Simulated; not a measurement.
C on the N site + Si on the Ga site in wurtzite GaN. Calculation: PBE, PAW (plane waves to 420 eV).

Input:

Input:
```yaml
crystal:
  lattice:
    - [9.65542959, 0.0, 0.0]
    - [0.0, 11.14912974, 0.0]
    - [0.0, 0.0, 10.4861943]
  atoms:
    - { symbol: Ga, position: [-0.0005880142, 0.1662725041, 0.4992990385] }
    - { symbol: Ga, position: [-0.0042983997, 0.3352995197, 0.2462522812] }
    - { symbol: Ga, position: [0.1653787505, 0.0834541406, 0.2442205041] }
    - { symbol: Ga, position: [0.1664970413, 0.4174255187, 0.5000640625] }
    - { symbol: C, position: [0.0053256149, 0.1692016496, 0.1893785717] }
    - { symbol: N, position: [0.0000129911, 0.3335523308, 0.437357398] }
    - { symbol: N, position: [0.1663983416, 0.082561153, 0.4381443929] }
    - { symbol: N, position: [0.1705034344, 0.4201421137, 0.1856135667] }
    - { symbol: Si, position: [-0.0046479309, 0.163615066, 1.0017905432] }
    - { symbol: Ga, position: [0.0005576344, 0.3326871911, 0.7498483998] }
    - { symbol: Ga, position: [0.1671189344, 0.0827942045, 0.7493322271] }
    - { symbol: Ga, position: [0.1626109107, 0.4183723799, 1.003754116] }
    - { symbol: N, position: [0.0006302527, 0.1669250073, 0.6887529631] }
    - { symbol: N, position: [-0.0031810654, 0.3287346365, 0.9386865162] }
    - { symbol: N, position: [0.1698557142, 0.08066908, 0.9341718595] }
    - { symbol: N, position: [0.1657669414, 0.4164676563, 0.6881089344] }
    - { symbol: Ga, position: [0.0008206513, 0.6667019037, 0.500221865] }
    - { symbol: Ga, position: [0.00089593, 0.8331534373, 0.2496769714] }
    - { symbol: Ga, position: [0.1675272982, 0.5835263006, 0.2500746103] }
    - { symbol: Ga, position: [0.1664491369, 0.9161700337, 0.4991702919] }
    - { symbol: N, position: [0.0006745103, 0.6661942579, 0.1878693348] }
    - { symbol: N, position: [-0.0007846498, 0.8337556049, 0.4380689996] }
    - { symbol: N, position: [0.1671562422, 0.5832847658, 0.4374548737] }
    - { symbol: N, position: [0.168196465, 0.9114599562, 0.1878529543] }
    - { symbol: Ga, position: [-0.0001579411, 0.6673880093, 0.9994598826] }
    - { symbol: Ga, position: [0.0006599327, 0.8330069438, 0.7493196557] }
    - { symbol: Ga, position: [0.1663780342, 0.5840884416, 0.7496700907] }
    - { symbol: Ga, position: [0.1673629694, 0.9215519565, 1.0021293461] }
    - { symbol: N, position: [-0.0008566796, 0.6663669687, 0.688069883] }
    - { symbol: N, position: [0.0001119672, 0.8339948684, 0.9386643516] }
    - { symbol: N, position: [0.1675601596, 0.5835331369, 0.9380623097] }
    - { symbol: N, position: [0.1668850931, 0.9174017852, 0.6878913982] }
    - { symbol: Ga, position: [0.3331328819, 0.1667191772, 0.4989802721] }
    - { symbol: Ga, position: [0.3333917167, 0.3325423653, 0.2499793102] }
    - { symbol: Ga, position: [0.500203945, 0.0841182234, 0.2498872192] }
    - { symbol: Ga, position: [0.4998049183, 0.4159458092, 0.500158618] }
    - { symbol: N, position: [0.3285681911, 0.1641111322, 0.1906542965] }
    - { symbol: N, position: [0.3332775597, 0.3333549952, 0.4390398244] }
    - { symbol: N, position: [0.5001174282, 0.0838458566, 0.4375291716] }
    - { symbol: N, position: [0.5005698836, 0.4169461349, 0.188794123] }
    - { symbol: Ga, position: [0.330668153, 0.161895645, 0.9988239892] }
    - { symbol: Ga, position: [0.3325838709, 0.3334073788, 0.7493124025] }
    - { symbol: Ga, position: [0.4996557592, 0.0827806947, 0.7503559458] }
    - { symbol: Ga, position: [0.4997556434, 0.4165670246, 0.9989951464] }
    - { symbol: N, position: [0.3327682509, 0.1662221845, 0.6876908701] }
    - { symbol: N, position: [0.3335771901, 0.3326169807, 0.9385091141] }
    - { symbol: N, position: [0.50038838, 0.0840501595, 0.9383504574] }
    - { symbol: N, position: [0.5003305209, 0.4169226418, 0.6874284629] }
    - { symbol: Ga, position: [0.3326450486, 0.6661269014, 0.4997414001] }
    - { symbol: Ga, position: [0.333122489, 0.8334079457, 0.2489843447] }
    - { symbol: Ga, position: [0.5006109495, 0.5839363684, 0.2497211622] }
    - { symbol: Ga, position: [0.5006936725, 0.9163803738, 0.5003024261] }
    - { symbol: N, position: [0.3336841179, 0.6671253673, 0.1888114418] }
    - { symbol: N, position: [0.3328310688, 0.8326687252, 0.4380304121] }
    - { symbol: N, position: [0.5002315473, 0.5839877763, 0.4386384142] }
    - { symbol: N, position: [0.4995246405, 0.9173609632, 0.1881734745] }
    - { symbol: Ga, position: [0.3333005002, 0.667444023, 0.9995872899] }
    - { symbol: Ga, position: [0.3336690817, 0.8325984927, 0.7496416608] }
    - { symbol: Ga, position: [0.500760683, 0.5837857586, 0.7496954654] }
    - { symbol: Ga, position: [0.4994950134, 0.9162858966, 0.9992194894] }
    - { symbol: N, position: [0.3331962427, 0.6660437764, 0.6876522516] }
    - { symbol: N, position: [0.3326391371, 0.8338408108, 0.9383756203] }
    - { symbol: N, position: [0.5005489722, 0.5830397109, 0.9375640061] }
    - { symbol: N, position: [0.5005414565, 0.9173116278, 0.6883168551] }
    - { symbol: Ga, position: [0.6668078598, 0.1672749631, 0.4992675866] }
    - { symbol: Ga, position: [0.6673022884, 0.3332492456, 0.2504379683] }
    - { symbol: Ga, position: [0.8376643315, 0.0839062552, 0.2538742971] }
    - { symbol: Ga, position: [0.8327591382, 0.4172900918, 0.4996834711] }
    - { symbol: N, position: [0.6672732229, 0.1625703299, 0.1918520008] }
    - { symbol: N, position: [0.6671288661, 0.3338075825, 0.4387322886] }
    - { symbol: N, position: [0.8329304386, 0.0833692341, 0.4374103856] }
    - { symbol: N, position: [0.8304183222, 0.4143948508, 0.1926219357] }
    - { symbol: Ga, position: [0.668466987, 0.1691431888, 0.9950147341] }
    - { symbol: Ga, position: [0.6668686082, 0.3325580455, 0.7496664239] }
    - { symbol: Ga, position: [0.8324165921, 0.083259235, 0.7496828324] }
    - { symbol: Ga, position: [0.8297410347, 0.4150916967, 1.0041748329] }
    - { symbol: N, position: [0.666391716, 0.1665738458, 0.6889975251] }
    - { symbol: N, position: [0.6660923705, 0.3334371346, 0.9388503531] }
    - { symbol: N, position: [0.8376852881, 0.0868962687, 0.9366564871] }
    - { symbol: N, position: [0.833315274, 0.416294048, 0.6874222088] }
    - { symbol: Ga, position: [0.6658990806, 0.6670883264, 0.4996266115] }
    - { symbol: Ga, position: [0.6668201968, 0.8325371382, 0.249817784] }
    - { symbol: Ga, position: [0.8331970981, 0.5825470586, 0.249964914] }
    - { symbol: Ga, position: [0.8325012631, 0.9170176015, 0.4999186379] }
    - { symbol: N, position: [0.6665598894, 0.6664858497, 0.1890140689] }
    - { symbol: N, position: [0.6675912815, 0.8334206656, 0.4381268941] }
    - { symbol: N, position: [0.8327213372, 0.5836561702, 0.4376345111] }
    - { symbol: N, position: [0.8311545877, 0.9201689167, 0.184329995] }
    - { symbol: Ga, position: [0.6675753687, 0.6665309928, 0.9999420675] }
    - { symbol: Ga, position: [0.667173888, 0.8326561002, 0.7498200565] }
    - { symbol: Ga, position: [0.8330723795, 0.584026876, 0.7501842681] }
    - { symbol: Ga, position: [0.8274321959, 0.9174554079, 1.00140139] }
    - { symbol: N, position: [0.6665283386, 0.6662336548, 0.6874703312] }
    - { symbol: N, position: [0.667426261, 0.8337726121, 0.9380121452] }
    - { symbol: N, position: [0.8324754057, 0.5831903774, 0.9384825447] }
    - { symbol: N, position: [0.8326367408, 0.9163995019, 0.6876888781] }
  host:
    repeats: [3, 2, 2]
    atoms:
      - { symbol: Ga, position: [0.0, 0.3333333, 0.9996332] }
      - { symbol: Ga, position: [0.0, 0.6666667, 0.4996332] }
      - { symbol: Ga, position: [0.5, 0.1666667, 0.4996332] }
      - { symbol: Ga, position: [0.5, 0.8333333, 0.9996332] }
      - { symbol: N, position: [0.0, 0.3333333, 0.3763668] }
      - { symbol: N, position: [0.0, 0.6666667, 0.8763668] }
      - { symbol: N, position: [0.5, 0.1666667, 0.8763668] }
      - { symbol: N, position: [0.5, 0.8333333, 0.3763668] }
basis:
  ecutwfc: 420
  ecutrho_ratio: 4
  xc_grid: 2
kpoints:
  mp_grid: { grid: [2, 2, 2], shift: [0.5, 0.5, 0.5] }
hamiltonian:
  xc: pbe
  dispersion: none
  pseudopotentials: { kind: paw }
scf:
  n_extra_bands: 34
  occupations: { method: fermi_dirac, width: 0.01 }
relax:
  f_tol: 0.02
  max_steps: 90
checkpoint:
  write: qp0m0.run
  write_every: 1000
output:
  forces: true
```

Program output, shortened and rounded:

```
Relaxation: its limit of steps is 90 (relax.max_steps)
WARN dft: RAYON_NUM_THREADS=8 ignored (pool sized by the plan → 8); use --threads N
Pseudopotentials: kind: paw
Pseudopotential: Ga, paw, valence charge 13
Pseudopotential: C, paw, valence charge 4
Pseudopotential: N, paw, valence charge 5
Pseudopotential: Si, paw, valence charge 4
Functional definition: PBE
Crystal: 96 atoms, lattice volume = 1128.835 Å³
Basis set: ecut = 420 eV, 22095 PW (Γ), exchange–correlation on 144×150×144 points (8 copies of the dense FFT grid, shifted against one another)
Bands: 461, of which v1, the nominal top of the filled ones, is band 427 counted from 1 (426 counted from 0)
Symmetry: 1 space group operations
Space group: P1 (ITA 1), of the structure as read, at distance tolerance 1.0e-4 Å
k-points: 4 of 8 (time reversal used)
Initial density: superposition of atomic densities (neutral atoms: chi_scale 0, normalization atom), corrected by the library's trained network
Initial wavefunctions: pseudopotential atomic-orbital guess
Eigensolver: davidson
Functional: x = pbe(κ = 0.804, μ = 0.219515), c = pbe(β = 0.066725)
SCF iter   1: F=—  HF=-196777.825590 eV  |F-HF|=—  |Δ(HF+E_count)|=         —  Δρ=1.32e-3  dr2=2.37e-2  ethr=1.77e-3  ⟨swp⟩=6.0  Hψ=6512  notcnv=0  defer=61
all-band conjugate gradients solve this SCF's bands
preconditioner: auto → Resta (q_TF=auto, 2.604 Å⁻¹)
SCF iter   2: F=—  HF=-196777.831525 eV  |F-HF|=—  |Δ(HF+E_count)|=   5.93e-3  Δρ=6.29e-4  dr2=4.49e-3  ethr=2.78e-6  ⟨swp⟩=2.0  Hψ=4014  notcnv=0  defer=110
SCF iter   3: F=—  HF=-196777.834183 eV  |F-HF|=—  |Δ(HF+E_count)|=   2.66e-3  Δρ=2.65e-4  dr2=9.44e-4  ethr=5.25e-7  ⟨swp⟩=2.0  Hψ=3468  notcnv=0  defer=110
SCF iter   4: F=—  HF=-196777.834499 eV  |F-HF|=—  |Δ(HF+E_count)|=   3.16e-4  Δρ=9.05e-5  dr2=1.37e-4  ethr=1.11e-7  ⟨swp⟩=2.0  Hψ=3442  notcnv=0  defer=110
SCF iter   5: F=—  HF=-196777.834543 eV  |F-HF|=—  |Δ(HF+E_count)|=   4.46e-5  Δρ=4.19e-5  dr2=2.04e-5  ethr=1.60e-8  ⟨swp⟩=2.0  Hψ=3442  notcnv=0  defer=110
SCF iter   6: F=-196777.834549 eV  HF=-196777.834551 eV  |F-HF|=2.36e-6  |Δ(HF+E_count)|=   7.95e-6  Δρ=1.90e-5  dr2=4.98e-6  ethr=1.17e-9  ⟨swp⟩=4.0  Hψ=5491  notcnv=0
SCF 1 converged in 6 iterations: F = -196777.834549 eV  dr2 = 4.98e-6
relax step   1: F+E_penalty+E_count = -196777.83454881 eV  Δ(F+E_penalty+E_count) = +0.000e0 eV  max|allowed force component| = 2.975e0 eV/Å  Δτ_max = 0.0000 Å  (6 SCF iters, dr2 threshold 1.00e-5 eV, accepted)
[...]
  atom  21  N     -0.00009352     0.00000663    -0.00013677
  atom  22  N     -0.00004197    -0.00006983    -0.00002281
  atom  23  N      0.00005195     0.00014284     0.00010151
  atom  24  N     -0.00029586     0.00030267    -0.00004558
  atom  25  Ga     0.00015098    -0.00003347     0.00031909
  atom  26  Ga     0.00016389     0.00015561    -0.00007335
  atom  27  Ga     0.00016017     0.00018216     0.00006082
  atom  28  Ga     0.00012219     0.00009769     0.00033211
  atom  29  N     -0.00003152    -0.00015982     0.00016541
  atom  30  N     -0.00011667     0.00044586    -0.00004186
  atom  31  N      0.00017557     0.00036301    -0.00018872
  atom  32  N     -0.00024313    -0.00033139     0.00012128
  atom  33  Ga    -0.00019713     0.00006847    -0.00038744
  atom  34  Ga    -0.00003574    -0.00021725     0.00015621
  atom  35  Ga    -0.00024463     0.00010571     0.00016370
  atom  36  Ga     0.00002207    -0.00007603    -0.00036267
  atom  37  N     -0.00053771     0.00002389    -0.00025558
  atom  38  N     -0.00002273     0.00017007     0.00004479
  atom  39  N      0.00002335     0.00010062     0.00001637
  atom  40  N      0.00006730     0.00005853    -0.00029388
  atom  41  Ga    -0.00027077    -0.00010704     0.00023138
  atom  42  Ga    -0.00009804    -0.00018991    -0.00017571
  atom  43  Ga    -0.00016855    -0.00005991    -0.00012118
  atom  44  Ga    -0.00013230     0.00001049     0.00058209
  atom  45  N     -0.00012697     0.00040391     0.00014868
  atom  46  N     -0.00023659    -0.00015124    -0.00014822
  atom  47  N      0.00030610     0.00004464    -0.00020693
  atom  48  N      0.00003032     0.00013257     0.00041582
  atom  49  Ga    -0.00004198     0.00004562    -0.00008668
  atom  50  Ga    -0.00014902     0.00010602     0.00006217
  atom  51  Ga    -0.00021623    -0.00006574    -0.00020339
  atom  52  Ga    -0.00008376     0.00011394    -0.00045735
  atom  53  N      0.00010322    -0.00004820     0.00000486
  atom  54  N      0.00007673    -0.00018061     0.00015697
  atom  55  N      0.00002177    -0.00018848     0.00037487
  atom  56  N      0.00012003    -0.00011792    -0.00003580
  atom  57  Ga    -0.00021431     0.00006234     0.00021931
  atom  58  Ga     0.00016561    -0.00014727     0.00017849
  atom  59  Ga    -0.00016086     0.00029200     0.00017383
  atom  60  Ga    -0.00018350     0.00013327     0.00010213
  atom  61  N      0.00001657    -0.00010707    -0.00001081
  atom  62  N      0.00036878    -0.00036351    -0.00021850
  atom  63  N      0.00005667    -0.00013693    -0.00027944
  atom  64  N      0.00012058    -0.00005956     0.00003094
  atom  65  Ga     0.00012608    -0.00002049    -0.00036014
  atom  66  Ga     0.00040941    -0.00012127     0.00010004
  atom  67  Ga     0.00000166     0.00011490    -0.00006182
  atom  68  Ga     0.00007912    -0.00008192    -0.00042402
  atom  69  N      0.00065158     0.00005774    -0.00018002
  atom  70  N      0.00005646    -0.00000721     0.00003170
  atom  71  N     -0.00003966    -0.00007384    -0.00041313
  atom  72  N      0.00019768    -0.00027202    -0.00010588
  atom  73  Ga     0.00010004     0.00013064     0.00043679
  atom  74  Ga     0.00016413    -0.00009291    -0.00010911
  atom  75  Ga    -0.00002658    -0.00006544    -0.00013449
  atom  76  Ga     0.00016454    -0.00017664     0.00038004
  atom  77  N      0.00007125     0.00039054     0.00033026
  atom  78  N      0.00055557    -0.00044942    -0.00005675
  atom  79  N     -0.00108781    -0.00062565     0.00011335
  atom  80  N     -0.00022054    -0.00003785     0.00018516
  atom  81  Ga    -0.00002704    -0.00001018    -0.00018137
  atom  82  Ga     0.00021873     0.00016582    -0.00004809
  atom  83  Ga    -0.00000750    -0.00011878    -0.00012869
  atom  84  Ga     0.00011834     0.00000195    -0.00043267
  atom  85  N     -0.00013166     0.00001076    -0.00002112
  atom  86  N     -0.00005345    -0.00023955     0.00012081
  atom  87  N     -0.00006728     0.00010346     0.00010587
  atom  88  N      0.00026031     0.00042719    -0.00012791
  atom  89  Ga     0.00010468     0.00015246     0.00007300
  atom  90  Ga    -0.00006931    -0.00002058     0.00013305
  atom  91  Ga    -0.00010616     0.00023052     0.00001130
  atom  92  Ga     0.00034545     0.00037313    -0.00006446
  atom  93  N     -0.00008279    -0.00000703    -0.00005711
  atom  94  N     -0.00029644    -0.00025415    -0.00020172
  atom  95  N     -0.00017896     0.00018357    -0.00019041
  atom  96  N      0.00023955    -0.00029090     0.00009815
  max |Σ_I F_I| component: 7.19e-5 eV/Å
--- Band table ---
  band table: none
--- Relaxed structure (6 steps of the walk, 6 accepted, 0 SCFs on fresh bases) ---
  F+E_penalty+E_count = -196779.25330969 eV   max|allowed force component| = 4.584e-3 eV/Å
  atoms:
    - { symbol: Ga, position: [-0.000135, 0.166611, 0.496210] }
    - { symbol: Ga, position: [-0.000136, 0.330735, 0.246819] }
    - { symbol: Ga, position: [0.163838, 0.084619, 0.246797] }
    - { symbol: Ga, position: [0.165901, 0.416345, 0.499268] }
    - { symbol: C, position: [-0.000129, 0.166651, 0.174880] }
    - { symbol: N, position: [-0.000135, 0.333823, 0.437181] }
    - { symbol: N, position: [0.167089, 0.083051, 0.437230] }
    - { symbol: N, position: [0.167316, 0.418418, 0.188372] }
    - { symbol: Si, position: [-0.000134, 0.166635, 0.999911] }
    - { symbol: Ga, position: [-0.000134, 0.331400, 0.748196] }
    - { symbol: Ga, position: [0.164742, 0.084238, 0.748264] }
    - { symbol: Ga, position: [0.166657, 0.414330, 1.001447] }
    - { symbol: N, position: [-0.000133, 0.166605, 0.684746] }
    - { symbol: N, position: [-0.000133, 0.319748, 0.939498] }
    - { symbol: N, position: [0.153428, 0.090062, 0.939549] }
    - { symbol: N, position: [0.165980, 0.416140, 0.688841] }
    - { symbol: Ga, position: [-0.000134, 0.666800, 0.499780] }
    - { symbol: Ga, position: [-0.000135, 0.833969, 0.249965] }
    - { symbol: Ga, position: [0.166711, 0.583722, 0.250114] }
    - { symbol: Ga, position: [0.166596, 0.917276, 0.499365] }
    - { symbol: N, position: [-0.000133, 0.666991, 0.188731] }
    - { symbol: N, position: [-0.000134, 0.833494, 0.438608] }
    - { symbol: N, position: [0.166606, 0.583381, 0.438718] }
    - { symbol: N, position: [0.167880, 0.915203, 0.188408] }
    - { symbol: Ga, position: [-0.000134, 0.666047, 1.000819] }
    - { symbol: Ga, position: [-0.000137, 0.833300, 0.749762] }
    - { symbol: Ga, position: [0.166175, 0.582939, 0.749936] }
    - { symbol: Ga, position: [0.164290, 0.917676, 1.001492] }
    - { symbol: N, position: [-0.000134, 0.666737, 0.688422] }
    - { symbol: N, position: [-0.000136, 0.833017, 0.938170] }
    - { symbol: N, position: [0.165308, 0.581029, 0.938423] }
    - { symbol: N, position: [0.166349, 0.917330, 0.688895] }
    - { symbol: Ga, position: [0.332682, 0.166208, 0.499439] }
    - { symbol: Ga, position: [0.332717, 0.332895, 0.249814] }
    - { symbol: Ga, position: [0.499870, 0.083119, 0.250201] }
    - { symbol: Ga, position: [0.499865, 0.416480, 0.499643] }
    - { symbol: N, position: [0.334918, 0.166177, 0.188233] }
    - { symbol: N, position: [0.333092, 0.333155, 0.438542] }
    - { symbol: N, position: [0.499867, 0.083224, 0.438916] }
    - { symbol: N, position: [0.499864, 0.416463, 0.188594] }
    - { symbol: Ga, position: [0.332199, 0.167707, 1.001405] }
    - { symbol: Ga, position: [0.333276, 0.333311, 0.749713] }
    - { symbol: Ga, position: [0.499868, 0.083066, 0.749811] }
    - { symbol: Ga, position: [0.499867, 0.417276, 1.000651] }
    - { symbol: N, position: [0.332769, 0.166343, 0.689102] }
    - { symbol: N, position: [0.333409, 0.333255, 0.938084] }
    - { symbol: N, position: [0.499864, 0.083403, 0.938387] }
    - { symbol: N, position: [0.499865, 0.416712, 0.688399] }
    - { symbol: Ga, position: [0.333143, 0.666607, 0.500204] }
    - { symbol: Ga, position: [0.333439, 0.833049, 0.250180] }
    - { symbol: Ga, position: [0.499868, 0.583018, 0.249945] }
    - { symbol: Ga, position: [0.499866, 0.916547, 0.499979] }
    - { symbol: N, position: [0.333617, 0.666651, 0.188326] }
    - { symbol: N, position: [0.333208, 0.833151, 0.438798] }
    - { symbol: N, position: [0.499866, 0.583290, 0.438599] }
    - { symbol: N, position: [0.499865, 0.916366, 0.188717] }
    - { symbol: Ga, position: [0.332128, 0.666806, 1.000377] }
    - { symbol: Ga, position: [0.332897, 0.833636, 0.749979] }
    - { symbol: Ga, position: [0.499867, 0.583527, 0.750109] }
    - { symbol: Ga, position: [0.499866, 0.916573, 1.000894] }
    - { symbol: N, position: [0.332879, 0.666688, 0.688950] }
    - { symbol: N, position: [0.331490, 0.835126, 0.938492] }
    - { symbol: N, position: [0.499866, 0.584336, 0.938510] }
    - { symbol: N, position: [0.499864, 0.916465, 0.688602] }
    - { symbol: Ga, position: [0.667052, 0.166210, 0.499437] }
    - { symbol: Ga, position: [0.667011, 0.332894, 0.249813] }
    - { symbol: Ga, position: [0.835901, 0.084619, 0.246794] }
    - { symbol: Ga, position: [0.833830, 0.416345, 0.499268] }
    - { symbol: N, position: [0.664818, 0.166176, 0.188230] }
    - { symbol: N, position: [0.666638, 0.333157, 0.438542] }
    - { symbol: N, position: [0.832644, 0.083051, 0.437228] }
    - { symbol: N, position: [0.832414, 0.418415, 0.188370] }
    - { symbol: Ga, position: [0.667534, 0.167706, 1.001401] }
    - { symbol: Ga, position: [0.666454, 0.333310, 0.749711] }
    - { symbol: Ga, position: [0.834993, 0.084236, 0.748264] }
    - { symbol: Ga, position: [0.833078, 0.414329, 1.001443] }
    - { symbol: N, position: [0.666966, 0.166342, 0.689100] }
    - { symbol: N, position: [0.666321, 0.333256, 0.938082] }
    - { symbol: N, position: [0.846306, 0.090061, 0.939552] }
    - { symbol: N, position: [0.833751, 0.416140, 0.688841] }
    - { symbol: Ga, position: [0.666590, 0.666606, 0.500205] }
    - { symbol: Ga, position: [0.666290, 0.833047, 0.250182] }
    - { symbol: Ga, position: [0.833025, 0.583719, 0.250113] }
    - { symbol: Ga, position: [0.833135, 0.917277, 0.499364] }
    - { symbol: N, position: [0.666118, 0.666650, 0.188327] }
    - { symbol: N, position: [0.666523, 0.833150, 0.438799] }
    - { symbol: N, position: [0.833127, 0.583381, 0.438718] }
    - { symbol: N, position: [0.831850, 0.915201, 0.188410] }
    - { symbol: Ga, position: [0.667604, 0.666803, 1.000379] }
    - { symbol: Ga, position: [0.666831, 0.833634, 0.749979] }
    - { symbol: Ga, position: [0.833558, 0.582938, 0.749936] }
    - { symbol: Ga, position: [0.835435, 0.917672, 1.001496] }
    - { symbol: N, position: [0.666854, 0.666687, 0.688951] }
    - { symbol: N, position: [0.668239, 0.835123, 0.938492] }
    - { symbol: N, position: [0.834425, 0.581030, 0.938423] }
    - { symbol: N, position: [0.833380, 0.917330, 0.688895] }
```
